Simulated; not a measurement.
Step 3 of the relaxation of S on the N site in epsilon TaN, charge 0: positions (Å) and forces (eV/Å). Method: PBE, PAW (plane waves to 420 eV). 4×4×4 Γ-centred k-points, no spin polarisation. The relaxation began from host sites. No random moves were made, so the site's symmetry is held.

```
72
Lattice="10.4545 0.0000 0.0000 -5.2273 9.0539 0.0000 0.0000 0.0000 8.7642" Properties=species:S:1:pos:R:3:forces:R:3 pbc="T T T"
Ta     0.1487    -0.2575     0.0000   -0.2484    0.4302    0.0000
Ta     0.0809     3.1242     1.5125    0.0051    0.3397    0.3027
Ta     2.6284     1.5098     1.4606   -0.0466    0.0044    0.0322
S     -0.9852     1.7064     0.0000    0.4290   -0.7430    0.0000
N      2.1455    -0.0329     0.0000   -0.0085    0.0875    0.0000
N      1.6333     2.7815     0.0000   -0.1222   -0.0407    0.0000
Ta    -0.0016     0.0028     2.8917    0.0002   -0.0004    0.4390
Ta    -0.0066     3.0141     4.3821    0.0926    0.0659    0.0000
Ta     2.6180     1.5038     4.3821   -0.1161    0.0402    0.0000
N     -1.0334     1.7899     2.9041    0.0506   -0.0877    0.0596
N      2.0526    -0.0003     2.9173   -0.0615    0.0197    0.0320
N      1.6122     2.7602     2.9418   -0.0455   -0.0092   -0.0069
Ta    -0.0016     0.0028     5.8725    0.0002   -0.0004   -0.4390
Ta     0.0809     3.1242     7.2517    0.0051    0.3397   -0.3027
Ta     2.6284     1.5098     7.3036   -0.0466    0.0044   -0.0322
N     -1.0334     1.7899     5.8601    0.0506   -0.0877   -0.0596
N      2.0526    -0.0003     5.8469   -0.0615    0.0197   -0.0320
N      1.6122     2.7602     5.8224   -0.0455   -0.0092    0.0069
Ta    -2.6111     4.5225     0.0000    0.0041   -0.0070    0.0000
Ta    -2.5920     7.5231     1.4705   -0.1370    0.0867   -0.0929
Ta     0.0020     6.0743     1.4667    0.0603   -0.2849   -0.0436
N     -3.6342     6.2947     0.0000    0.0058   -0.0100    0.0000
N     -0.5443     4.5772     0.0000    0.0035   -0.2708    0.0000
N     -1.0274     7.2683     0.0000    0.0766    0.0043    0.0000
Ta    -2.6158     4.5307     2.9238    0.0460   -0.0797    0.0250
Ta    -2.6167     7.5489     4.3821   -0.1008   -0.0054    0.0000
Ta     0.0040     6.0584     4.3821   -0.0379   -0.1733    0.0000
N     -3.6388     6.3026     2.9269    0.0175   -0.0302    0.0053
N     -0.5608     4.5591     2.9432   -0.0375   -0.0202    0.0112
N     -1.0307     7.2815     2.9349   -0.0225   -0.0150   -0.0077
Ta    -2.6158     4.5307     5.8404    0.0460   -0.0797   -0.0250
Ta    -2.5920     7.5231     7.2938   -0.1370    0.0867    0.0929
Ta     0.0020     6.0743     7.2975    0.0603   -0.2849    0.0436
N     -3.6388     6.3026     5.8374    0.0175   -0.0302   -0.0053
N     -0.5608     4.5591     5.8210   -0.0375   -0.0202   -0.0112
N     -1.0307     7.2815     5.8294   -0.0225   -0.0150    0.0077
Ta     5.1997    -0.0105     0.0000    0.0933    0.1324    0.0000
Ta     5.1931     3.0354     1.4667    0.2166   -0.1947   -0.0436
Ta     7.7085     1.4921     1.5125   -0.2967    0.1654    0.3027
N      4.1991     1.7800     0.0000   -0.0116    0.0004    0.0000
N      7.2290    -0.0237     0.0000    0.0964    0.0855    0.0000
N      6.7627     2.7599     0.0000    0.2327   -0.1385    0.0000
Ta     5.2043     0.0010     2.9427    0.1807    0.0603   -0.2423
Ta     5.2059     3.0257     4.3821    0.1691   -0.0538    0.0000
Ta     7.8476     1.5128     4.3821   -0.1034   -0.0472    0.0000
N      4.1926     1.7813     2.9259   -0.0419    0.0179   -0.0358
N      7.2581    -0.0161     2.9418    0.0307    0.0348   -0.0069
N      6.7867     2.7652     2.9432    0.0363    0.0224    0.0112
Ta     5.2043     0.0010     5.8215    0.1807    0.0603    0.2423
Ta     5.1931     3.0354     7.2975    0.2166   -0.1947    0.0436
Ta     7.7085     1.4921     7.2517   -0.2967    0.1654   -0.3027
N      4.1926     1.7813     5.8383   -0.0419    0.0179    0.0358
N      7.2581    -0.0161     5.8224    0.0307    0.0348    0.0069
N      6.7867     2.7652     5.8210    0.0363    0.0224   -0.0112
Ta     2.6365     4.5456     0.0000   -0.1613   -0.0146    0.0000
Ta     2.6055     7.5326     1.4606    0.0195    0.0425    0.0322
Ta     5.2354     6.0063     1.4705   -0.0066    0.1620   -0.0929
N      1.5862     6.3074     0.0000    0.0054    0.0102    0.0000
N      4.6738     4.5239     0.0000   -0.0421   -0.0642    0.0000
N      4.1830     7.1794     0.0000   -0.0715    0.0511    0.0000
Ta     2.6243     4.5473     2.9427   -0.1426   -0.1263   -0.2423
Ta     2.6159     7.5385     4.3821    0.0233    0.1207    0.0000
Ta     5.2254     6.0406     4.3821    0.0551    0.0846    0.0000
N      1.5884     6.3137     2.9259    0.0055    0.0452   -0.0358
N      4.6639     4.5334     2.9349    0.0243    0.0120   -0.0077
N      4.2012     7.2762     2.9173    0.0136    0.0631    0.0320
Ta     2.6243     4.5473     5.8215   -0.1426   -0.1263    0.2423
Ta     2.6055     7.5326     7.3036    0.0195    0.0425   -0.0322
Ta     5.2354     6.0063     7.2938   -0.0066    0.1620    0.0929
N      1.5884     6.3137     5.8383    0.0055    0.0452    0.0358
N      4.6639     4.5334     5.8294    0.0243    0.0120    0.0077
N      4.2012     7.2762     5.8469    0.0136    0.0631   -0.0320
```

The cell's energy here lies 0.071 eV above the relaxed end, reached after 6 steps.
